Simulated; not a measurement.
A calculation on L1₀ (CuAu-type) FePd returned lattice constant a 2.711 Å (two-atom tetragonal cell), lattice parameter c 3.771 Å, formation enthalpy -0.056 eV/atom, magnetic moment on the Fe site 3.00 μB.

**Question.** Which level of theory produced these numbers?
A) LDA
B) PBE0
C) HSE06
D) PBE

**Answer.** D, PBE

The others give: LDA 2.635 Å, 3.672 Å, 0.010 eV/atom, 2.80 μB; HSE06 2.751 Å, 3.739 Å, -0.357 eV/atom, 3.49 μB; PBE0 2.753 Å, 3.738 Å, -0.369 eV/atom, 3.50 μB.

Unless a cell is named, each level is at its own relaxed cell (HSE06 14.15, LDA 12.75, PBE 13.86, PBE0 14.17 Å³/atom).

Spin-polarised runs: LDA (parallel moments), HSE06 (parallel moments), PBE0 (parallel moments), PBE (parallel moments).

Formation enthalpies are taken against magnetic bcc Fe and fcc Pd without magnetic moments. Hybrids tend to make fcc Pd ferromagnetic, which would make their formation enthalpies somewhat less negative.

The program's density-functional and Hartree–Fock values are scalar-relativistic unless marked +SOC, with PAW data made under PBE.
